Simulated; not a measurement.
## Migration barriers: Ti-vacancy pair in bcc Mo, neutral cell

System: Ti-vacancy pair (Ti on one host Mo site, one Mo site vacant) in bcc Mo (neutral cell). Calculation: PBE, PAW (plane waves to 420 eV).

Settings: 36 host sites (3×3×2 conventional cells, 6.32 Å along the short axis), the relaxed PBE lattice, a 2×2×3 k-point mesh shifted by half a step, smearing 0.10 eV, spin-restricted, no image-charge correction. No zero-point or tunnelling terms. Forms of the defect that were not tried may lie lower.

Barriers: single points on a 3×3×5 k-point mesh shifted by half a step at the bands' geometries (they differ from the bands' own by up to 0.15 eV, and are uncertain by about as much).

```
Route                                                                                                             Start site over the lowest site run (eV)  Hop (Å)  Forward barrier (eV)  Backward barrier (eV)                                                                                   Neighbours at the start                                                        Neighbours at the saddle                        Saddle order  Forward, on the band's own sampling (eV)
----------------------------------------------------------------------------------------------------------------  ----------------------------------------  -------  --------------------  ---------------------  --------------------------------------------------------------------------------------------------------  ------------------------------------------------------------------------------  ----------------------------------  ----------------------------------------
the Ti atom itself jumps into the vacancy (Ti-vacancy distance between ideal sites 2.74 Å throughout)                                                 0.00     2.58                  0.91                   0.91  2 Mo at 2.73, Mo at 2.75, 3 Mo at 2.76, Mo at 2.83, 2 Mo at 3.11, Mo at 3.12, 2 Mo at 3.18, Mo at 3.21 Å                                      4 Mo at 2.70, 2 Mo at 2.74, 6 Mo at 3.39 Å  not checked, on a symmetry element                                      1.06
one Mo atom jumps into the vacancy from a nearby Mo site (Ti-vacancy distance between ideal sites 2.74 → 3.16 Å)                                      0.00     2.72                  1.44                   1.08  Mo at 2.72, 3 Mo at 2.73, Mo at 2.74, 2 Mo at 2.75, 2 Mo at 3.14, 2 Mo at 3.17; Ti at 3.12, Ti at 3.21 Å  2 Mo at 2.67, 2 Mo at 2.74, Mo at 2.75, 2 Mo at 3.19, Mo at 3.20; Ti at 2.67 Å  not checked, on a symmetry element                                      1.54
```

The cell holds one Ti atom. In the Mo jump, the second Ti neighbour at the start is its periodic image along the short axis, and the vacancy ends between the two, so this route's barriers and end-site energy are those of a Ti-vacancy row rather than of an isolated pair.

Paths come from climbing-image nudged elastic band runs. Of the routes that converged and passed our checks, the lowest saddle point lies 0.91 eV above the lowest of the sites run (the Ti atom itself jumps into the vacancy (Ti-vacancy distance between ideal sites 2.74 Å throughout)); other sites, such as split forms, and other routes may lie lower. A band can be held on a symmetry element, so unchecked saddle points there may be too high.
